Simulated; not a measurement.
Start from Sr₃BiN in the anti-perovskite structure (space group Pm-3m, No. 221; a = 5.1710 Å; a cell from a computed database, its experimental status unchecked). Axes: x, y, z lie along the cube axes.

Perturbation: uniaxial strain ε_yy = +1.09 %, all other strain components held at zero, atoms relaxed at fixed cell.

Levels (PAW): PBEsol (420 eV, without spin-orbit coupling); PBEsol+SOC (420 eV, noncollinear with spin-orbit coupling).

The geometry is relaxed with PBEsol.

```
Quantity           Result
---------------  --------
PBEsol band gap   0.17 eV
PBEsol pressure  -0.5 GPa
```

With PBEsol+SOC at the same geometry, the band gap goes from 0.17 eV to zero; the pressure stays -0.5 GPa.

Single points use the geometry relaxed with PBEsol. The spin-orbit shifts are approximate. Spin-orbit coupling, missing from the scalar runs, can matter with Bi. No phonon test of stability was made. The zero or small gap of Sr3BiN can change with the level of theory.
